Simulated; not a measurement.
Levels about the gap of amorphous Si28C16N24O4H8 (80 atoms in a cell of 1003 Å³, 2.30 g/cm³; zone centre alone, so wide bands show as single levels with stretches between that a denser mesh fills), at the geometry that PBE relaxed, where it gives -2.9 GPa on a denser mesh. The participation number counts the atoms over which a state spreads; weights are charges in smoothed Voronoi cells. The levels come from a single point, so bond lengths are those of that geometry. Method of the levels: r2SCAN, scalar-relativistic without spin-orbit coupling. Sampling: the zone centre alone; Fermi-Dirac width 0.01 eV; collinear spin, started from moments on atoms (the moments died out).

The cell was made by melting and quenching with the CHGNet potential and then relaxed with DFT. O and N atoms were pushed apart under 1.9 Å during the dynamics, to hinder bonds among them. The hot cell started wider than the set density and was brought back towards it in steps. It is the lowest in DFT energy of 2 quenches. It is a model cell: composition and starting density were chosen by hand, and all elements were melted together. No dispersion term was used. Its density started from a set value of 2.30 and ended at 2.30 g/cm³. The quench (nominally 500 K/ps over its main leg) was far faster than any real one, so the model tends to hold more defects than a real film. Values belong to this one cell and scatter from quench to quench. The volume was held where the preparation left it, at a PBE pressure of -2.9 GPa (tension). Stress components on the final sampling reach 6.3 GPa. On a 2×2×2 Γ-centred mesh force components of up to 0.19 eV/Å stay, since the relaxation ran on the zone centre alone. Cycles of charging lowered its energy after that relaxation.

```json
[
 {"E - E(highest filled), eV": "-0.53", "filling": "filled", "spin": "dn", "participation number": "21.2", "largest on": "N, 3 neighbours", "weight Si": "0.22", "weight N": "0.51", "weight C": "0.24", "weight O": "0.02"},
 {"E - E(highest filled), eV": "-0.36", "filling": "filled", "spin": "dn", "participation number": "10.1", "largest on": "N, 2 neighbours", "weight Si": "0.20", "weight N": "0.37", "weight C": "0.38", "weight O": "0.02"},
 {"E - E(highest filled), eV": "-0.36", "filling": "filled", "spin": "up", "participation number": "10.1", "largest on": "N, 2 neighbours", "weight Si": "0.20", "weight N": "0.37", "weight C": "0.38", "weight O": "0.02"},
 {"E - E(highest filled), eV": "-0.19", "filling": "filled", "spin": "dn", "participation number": "8.9", "largest on": "C, 3 neighbours", "weight Si": "0.22", "weight N": "0.29", "weight C": "0.44", "weight O": "0.02"},
 {"E - E(highest filled), eV": "-0.19", "filling": "filled", "spin": "up", "participation number": "8.9", "largest on": "C, 3 neighbours", "weight Si": "0.22", "weight N": "0.29", "weight C": "0.44", "weight O": "0.02"},
 {"E - E(highest filled), eV": "0.00", "filling": "filled", "spin": "dn", "participation number": "12.4", "largest on": "Si, 3 neighbours", "weight Si": "0.61", "weight N": "0.19", "weight C": "0.12", "weight O": "0.06"},
 {"E - E(highest filled), eV": "0.00", "filling": "filled", "spin": "up", "participation number": "12.4", "largest on": "Si, 3 neighbours", "weight Si": "0.61", "weight N": "0.19", "weight C": "0.12", "weight O": "0.06"},
 {"E - E(highest filled), eV": "1.12", "filling": "empty", "spin": "up", "participation number": "14.4", "largest on": "Si, 3 neighbours", "weight Si": "0.40", "weight N": "0.25", "weight C": "0.29", "weight O": "0.02"},
 {"E - E(highest filled), eV": "1.12", "filling": "empty", "spin": "dn", "participation number": "14.4", "largest on": "Si, 3 neighbours", "weight Si": "0.40", "weight N": "0.25", "weight C": "0.29", "weight O": "0.02"},
 {"E - E(highest filled), eV": "1.57", "filling": "empty", "spin": "up", "participation number": "18.9", "largest on": "Si, 4 neighbours", "weight Si": "0.52", "weight N": "0.22", "weight C": "0.21", "weight O": "0.04"},
 {"E - E(highest filled), eV": "1.57", "filling": "empty", "spin": "dn", "participation number": "18.9", "largest on": "Si, 4 neighbours", "weight Si": "0.52", "weight N": "0.22", "weight C": "0.21", "weight O": "0.04"},
 {"E - E(highest filled), eV": "1.67", "filling": "empty", "spin": "up", "participation number": "33.7", "largest on": "Si, 4 neighbours", "weight Si": "0.49", "weight N": "0.23", "weight C": "0.22", "weight O": "0.03"},
 {"E - E(highest filled), eV": "1.67", "filling": "empty", "spin": "dn", "participation number": "33.7", "largest on": "Si, 4 neighbours", "weight Si": "0.49", "weight N": "0.23", "weight C": "0.22", "weight O": "0.03"},
 {"E - E(highest filled), eV": "1.75", "filling": "empty", "spin": "dn", "participation number": "19.6", "largest on": "Si, 3 neighbours", "weight Si": "0.51", "weight N": "0.29", "weight C": "0.16", "weight O": "0.02"}
]
```

Most localised among these is the filled level at -0.19 eV, on a C atom, which has 3 neighbours (N 1.51 Å, Si 1.80 Å, Si 1.82 Å).
